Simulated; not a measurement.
Levels about the gap of amorphous Si₁₆O₂₄C₁₆H₄₀ (96 atoms in a cell of 1475 Å³, 1.20 g/cm³; zone centre alone, so wide bands show as single levels with stretches between that a denser mesh fills), at the geometry that PBE relaxed, where it gives 0.1 GPa on a denser mesh. The participation number counts the atoms over which a state spreads; weights are charges in smoothed Voronoi cells. The levels come from a single point, so bond lengths are those of that geometry. Method of the levels: PBE, scalar-relativistic without spin-orbit coupling. Sampling: the zone centre alone; Fermi-Dirac width 0.02 eV; no spin polarisation. At PBE the levels on both sides of the gap are localised (band-tail or defect states): the highest filled one spreads over only some 8 of the 96 atoms and the lowest empty one over 2.5, so the distance between them is no gap between spread-out bands.

The cell was made by melting and quenching with the CHGNet potential and then relaxed with DFT. O atoms were pushed apart under 1.9 Å during the dynamics, to hinder bonds among them. The hot cell started wider than the set density and was brought back towards it in steps. It is the lowest in DFT energy of 2 quenches. It is a model cell: composition and starting density were chosen by hand, and all elements were melted together. No dispersion term was used. Its density started from a set value of 1.20 and ended at 1.20 g/cm³. The quench (nominally 340 K/ps over its main leg) was far faster than any real one, so the model tends to hold more defects than a real film. A cell of this size samples the disorder only roughly. The volume was held where the preparation left it, at a PBE pressure of 0.1 GPa. Cycles of charging lowered its energy after that relaxation.

```json
[
 {"E - E(highest filled), eV": "-2.56", "filling": "filled", "participation number": "6.2", "largest on": "O, 2 neighbours", "weight C": "0.16", "weight Si": "0.11", "weight O": "0.44", "weight H": "0.30"},
 {"E - E(highest filled), eV": "-2.47", "filling": "filled", "participation number": "13.3", "largest on": "Si, 4 neighbours", "weight C": "0.05", "weight Si": "0.41", "weight O": "0.28", "weight H": "0.26"},
 {"E - E(highest filled), eV": "-2.11", "filling": "filled", "participation number": "5.8", "largest on": "C, 3 neighbours", "weight C": "0.61", "weight Si": "0.06", "weight O": "0.24", "weight H": "0.10"},
 {"E - E(highest filled), eV": "-2.07", "filling": "filled", "participation number": "10.4", "largest on": "C, 3 neighbours", "weight C": "0.68", "weight Si": "0.04", "weight O": "0.17", "weight H": "0.10"},
 {"E - E(highest filled), eV": "-2.00", "filling": "filled", "participation number": "6.9", "largest on": "C, 3 neighbours", "weight C": "0.54", "weight Si": "0.05", "weight O": "0.24", "weight H": "0.18"},
 {"E - E(highest filled), eV": "-0.65", "filling": "filled", "participation number": "4.7", "largest on": "Si, 3 neighbours", "weight C": "0.02", "weight Si": "0.65", "weight O": "0.19", "weight H": "0.14"},
 {"E - E(highest filled), eV": "0.00", "filling": "filled", "participation number": "8.3", "largest on": "C, 3 neighbours", "weight C": "0.70", "weight Si": "0.09", "weight O": "0.10", "weight H": "0.12"},
 {"E - E(highest filled), eV": "1.19", "filling": "empty", "participation number": "2.5", "largest on": "Si, 2 neighbours", "weight C": "0.01", "weight Si": "0.65", "weight O": "0.19", "weight H": "0.15"},
 {"E - E(highest filled), eV": "1.88", "filling": "empty", "participation number": "11.6", "largest on": "Si, 3 neighbours", "weight C": "0.14", "weight Si": "0.44", "weight O": "0.17", "weight H": "0.25"},
 {"E - E(highest filled), eV": "1.96", "filling": "empty", "participation number": "7.5", "largest on": "C, 2 neighbours", "weight C": "0.47", "weight Si": "0.14", "weight O": "0.23", "weight H": "0.16"},
 {"E - E(highest filled), eV": "2.03", "filling": "empty", "participation number": "10.3", "largest on": "C, 3 neighbours", "weight C": "0.42", "weight Si": "0.17", "weight O": "0.09", "weight H": "0.31"},
 {"E - E(highest filled), eV": "2.12", "filling": "empty", "participation number": "12.5", "largest on": "C, 3 neighbours", "weight C": "0.44", "weight Si": "0.17", "weight O": "0.20", "weight H": "0.20"},
 {"E - E(highest filled), eV": "2.32", "filling": "empty", "participation number": "25.0", "largest on": "Si, 4 neighbours", "weight C": "0.17", "weight Si": "0.26", "weight O": "0.17", "weight H": "0.40"},
 {"E - E(highest filled), eV": "2.59", "filling": "empty", "participation number": "36.2", "largest on": "Si, 3 neighbours", "weight C": "0.21", "weight Si": "0.26", "weight O": "0.17", "weight H": "0.36"}
]
```

Most localised among these is the empty level at +1.19 eV, on a Si atom, which has 2 neighbours (O 1.64 Å, O 1.77 Å).
